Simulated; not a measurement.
**HfO2, alloy series**

Start from HfO$_{2}$ (space group P4_2/nmc, No. 137; a = 3.567 Å, c = 5.166 Å).

The other end (x = 1) is ZrO2 (space group P4_2/nmc, No. 137): 11.09 Å³/atom, gap 4.00 eV; this end may not be an ambient phase.

Zr replaces a fraction x of Hf; each row is one arrangement (x, atoms in the cell, starting space group or random), fully relaxed.

Computed with PBEsol (PAW, no SOC).

Candidates:
(a) x(Zr) = 0.25, 12 atoms, P-4m2
(b) x(Zr) = 0.25, 12 atoms, Amm2
(c) x(Zr) = 0.75, 12 atoms, I-42m
(d) x(Zr) = 0.5, 12 atoms, P2_1/m

Base values:

```
Property   Result
--------  -------
Band gap  4.57 eV
```

Task: Order them by band gap, lowest first.

Result: (c) x(Zr) = 0.75, 12 atoms, I-42m (4.11 eV), (d) x(Zr) = 0.5, 12 atoms, P2_1/m (4.24 eV), (a) x(Zr) = 0.25, 12 atoms, P-4m2 (4.32 eV), (b) x(Zr) = 0.25, 12 atoms, Amm2 (4.36 eV)

These are small ordered cells, not random alloys; other orderings at the same x differ. With Hf present, leaving out spin-orbit coupling can change the band edges. No phonon test of stability was made. This is not the structure that HfO2 has at room temperature and ambient pressure. This is not the structure that ZrO2 has at room temperature and ambient pressure.
